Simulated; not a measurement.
AlN (Fm-3m, No. 225; start mp-1330; another space group than a measured phase of this formula)

Calculation: PBE0 form with 20 % exact exchange (PAW).

Numerical settings: plane-wave cutoff 460 eV, 10×10×10 k mesh, Fermi–Dirac smearing 0.01 eV, scalar-relativistic PAW data made under PBE.

Cell (relaxed with PBEsol):

```cif
data_AlN
_chemical_formula_sum 'Al1 N1'
_space_group_name_H-M_alt 'P 1'
_space_group_IT_number 1
_cell_length_a 2.86046
_cell_length_b 2.86046
_cell_length_c 2.86046
_cell_angle_alpha 60.000
_cell_angle_beta 60.000
_cell_angle_gamma 60.000
loop_
_space_group_symop_operation_xyz
  'x, y, z'
loop_
_atom_site_label
_atom_site_type_symbol
_atom_site_fract_x
_atom_site_fract_y
_atom_site_fract_z
_atom_site_occupancy
Al1 Al 0.50000 0.50000 0.50000 1
N1 N 0.00000 0.00000 0.00000 1
```

- band gap: 6.33 eV (on the SCF k mesh) (indirect)
- smallest direct gap on the k points sampled: 7.45 eV

Note: cell and atoms aren't relaxed at this level (pressure -1.5 GPa).

Computed values are for the static lattice.

Cost on a shared machine: very roughly 50 core-seconds.

A start named mp-… is a Materials Project structure, which can be a computed phase never made.
